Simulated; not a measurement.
The parent structure is TiTe₂ in the CdI2 type structure (space group P-3m1, No. 164; a = 3.7840 Å, c = 6.6016 Å; layered, stacked along the Cartesian z axis).

Structures relaxed with Kohn–Sham DFT with the r2SCAN+rVV10 functional, run with PAW and 500 eV plane waves, no spin-orbit coupling.

Base:

Simulated powder pattern, Cu Kα, λ = 1.54184 Å (kinematic, ideal powder, no thermal factors, no anomalous dispersion; the 10 strongest lines at most, above 2 %, up to 2θ = 90°):

```tsv
2θ (°)	I/Imax (%)	hkl
27.01	18	(002)
30.45	100	(011)
38.72	31	(102)
48.09	25	(110)
49.92	23	(103)
56.02	15	(112)
58.00	16	(201)
71.83	7.8	(023)
76.61	12	(114)
78.58	13	(121)
```

Perturbation: Sn replaces 25.0 % of the Te, ordered in a cell of 12 atoms (starting symmetry P2_1/m) and fully relaxed.

Starting cell:

```
CELL_PARAMETERS angstrom
      0.00000    -6.43579     0.00000
      0.00000     0.00000    -6.48253
      7.43141     0.00000     0.00000
ATOMIC_POSITIONS crystal
  Ti 0.00000 0.00000 0.00000
  Ti 0.00000 0.00000 0.50000
  Ti 0.50000 0.00000 0.25000
  Ti 0.50000 0.00000 0.75000
  Te 0.66667 0.74315 0.00000
  Te 0.66667 0.74315 0.50000
  Te 0.16667 0.74315 0.25000
  Sn 0.16667 0.74315 0.75000
  Sn 0.83333 0.25685 0.25000
  Te 0.83333 0.25685 0.75000
  Te 0.33333 0.25685 0.50000
  Te 0.33333 0.25685 0.00000
```

Problem. How do the reflections move or split?

Solution. 
Simulated powder pattern, Cu Kα, λ = 1.54184 Å (kinematic, ideal powder, no thermal factors, no anomalous dispersion; the 10 strongest lines at most, above 2 %, up to 2θ = 90°):

```csv
2θ (°),I/Imax (%),hkl
27.63,24,(002)
30.93,100,(1 2 -1)
31.52,12,(2 0 -1)
31.54,40,(201)
39.45,36,(122)
39.92,12,(2 0 -2)
48.38,13,(040)
49.61,23,(320)
50.97,9.8,(1 2 -3)
58.90,17,(241)
```

The indices refer to each structure's own conventional cell; one index is shown for lines that coincide. The space group is now P2_1/m (No. 11).

These are small ordered cells, not random alloys; other orderings at the same x differ. Whether these cells are dynamically stable was not tested. All final runs are without spin polarisation. Ti2SnTe3 has a high density of states at the Fermi level and may be magnetic at this level.
